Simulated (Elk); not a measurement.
# Short convergence ladders for Ca (Fm-3m, 1 atom in the cell)

```
CELL_PARAMETERS angstrom
      0.00000     2.79837     2.79837
      2.79837     0.00000     2.79837
      2.79837     2.79837     0.00000
ATOMIC_POSITIONS crystal
  Ca 0.00000 0.00000 0.00000
```

Base method: Elk with PBEsol, all-electron FP-LAPW, Elk's shipped species files, APW+lo basis with extra local orbitals.

Base settings: xctype = 22; rgkmax = 8; stype = 3; swidth = 0.00367493 Ha; ngridk = 5 5 5; gmaxvr = 14 1/bohr; nxlo = 2; lorbcnd = true; lmaxi = 2.

**The density cutoff**

The second cell is the first with its lattice scaled by 0.98.

The mesh stays at the base's, so the ladder's end is converged at best in this setting alone.

Only quantities that move along the ladder and can be compared are tabulated.

| gmaxvr | free energy less the last step's (meV/atom) | energy of the compressed cell less the first (meV/atom) |
|---|---|---|
| 6.7 1/bohr | -4.32 | -11.13 |
| 7.5 1/bohr | -1.30 | -10.02 |
| 8.2 1/bohr | 0.40 | -10.74 |
| 9.4 1/bohr | -0.12 | -10.63 |
| 10.5 1/bohr | -0.10 | -10.64 |
| 11.5 1/bohr | -0.05 | -10.64 |
| 13.3 1/bohr | 0.00 | -10.64 |
| 14 1/bohr | 0.00 | -10.64 |

Coarsest gmaxvr that holds the free energy within 1 meV/atom of the last step, with all finer ones: 8.2 1/bohr; the step before is off by 1.3 meV/atom.

Coarsest gmaxvr that holds the energy of the compressed cell less the first within 0.2 meV/atom of the last step, with all finer ones: 8.2 1/bohr; the step before is off by 0.62 meV/atom.

The energy difference between the two cells stays within 1 meV/atom of the last step's from 6.7 1/bohr on, the total only from 8.2 1/bohr on: much of the error is common to both cells and cancels.

**The setting lmaxo**

The mesh stays at the base's, so the ladder's end is converged at best in this setting alone.

Only quantities that move along the ladder and can be compared are tabulated.

| lmaxo | free energy less the last step's (meV/atom) |
|---|---|
| 3 | 1.69 |
| 4 | -0.26 |
| 5 | -0.10 |
| 7 | -0.04 |
| 8 | 0.00 |

Coarsest lmaxo that holds the free energy within 1 meV/atom of the last step, with all finer ones: 4; the step before is off by 1.7 meV/atom.

On the base run: the starting cell has typed, rounded lattice constants, without a prior relaxation at this level. Its lattice was rescaled by up to half a per cent. Values depend on the basis (sphere radii, cutoffs, local orbitals), which need not be converged.

Left out of this page: 2 runs of the series outside the window shown, repeating another row's setting, or not comparable.
